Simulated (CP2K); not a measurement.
## Relaxation of the atoms of AgCl (Fm-3m, 2 atoms in the cell) at several settings

```xyz
2
Lattice="3.8925 0.0000 0.0000 1.9463 3.3710 0.0000 1.9463 1.1237 3.1782" Properties=species:S:1:pos:R:3 pbc="T T T"
Ag     0.0000     0.0000     0.0000
Cl     3.8925     2.2473     1.5891
```

Base: PBE, GPW, DZVP-MOLOPT-SR-GTH basis, GTH-PBE potentials (GTH_POTENTIALS) (CP2K 2026.2). Its settings: CUTOFF = 500 Ry; REL_CUTOFF = 50 Ry; KPOINTS/SCHEME = MONKHORST-PACK 7 7 7; XC_FUNCTIONAL = PBE; Ag/BASIS_SET = DZVP-MOLOPT-SR-GTH-q11; Ag/POTENTIAL = GTH-PBE-q11; Cl/BASIS_SET = DZVP-MOLOPT-SR-GTH-q7; Cl/POTENTIAL = GTH-PBE-q7; METHOD = GPW; EPS_DEFAULT = 1e-11; NGRIDS = 5; SCF_GUESS = ATOMIC; EPS_SCF = 1e-07; MAX_SCF = 100; ADDED_MOS = 4; MIXING/METHOD = BROYDEN_MIXING; MIXING/ALPHA = 0.3; MIXING/NBUFFER = 12. Starting volume 20.85 Å³ per atom.

Each line gives the change from the base single point and the result:

- atoms moved at random; EXTRAPOLATION: default → USE_GUESS; MAX_FORCE: default → 0.0019; RMS_FORCE: default → 0.0013: pressure 3.50 GPa; relaxation steps 5; free energy against the base single point 0.0 meV/atom.
- atoms moved at random; EXTRAPOLATION: default → USE_GUESS; MAX_FORCE: default → 0.00058; RMS_FORCE: default → 0.00039: pressure 3.50 GPa; relaxation steps 5; free energy against the base single point 0.0 meV/atom.
- atoms moved at random; EXTRAPOLATION: default → USE_GUESS; MAX_FORCE: default → 9.7e-05; RMS_FORCE: default → 6.5e-05: pressure 3.50 GPa; relaxation steps 5; free energy against the base single point 0.0 meV/atom.

The starting cell comes from a database of computed structures (which also holds hypothetical and non-ambient phases and stackings), without a prior relaxation at this level. Its lattice was rescaled by a random factor within 2.5 % of one. Values carry the incompleteness of an atom-centred basis.
